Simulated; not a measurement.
Consider PbO (space group P4/nmm, No. 129; a = 4.034 Å, c = 4.995 Å; layered, stacked along the Cartesian z axis). Axes: x, y, z lie along a, b, c of the conventional cell.

The values are results of PBE-D3(BJ), no spin-orbit coupling, not measurements.

Perturbation: uniaxial strain ε_yy = +1.27 %, all other strain components held at zero; the atoms relax in the strained cell.

**Question.** Predict the stress tensor and what it implies for the stiffness.

**Answer.** Stress of the strained cell less that of the base (GPa, compression positive):
```
  -0.80    0.00    0.00
   0.00   -0.79    0.00
   0.00    0.00   -0.20
```

Then −Δσ_ii/ε with ε = 0.0127 gives secant stiffness values (nonlinear terms included at this strain): C22 ≈ 62 GPa and C12 ≈ 63 GPa.

Whether these cells are dynamically stable was not tested. The program warned that a D3 coordination switch lies within reach, so dispersion energies are less smooth here.
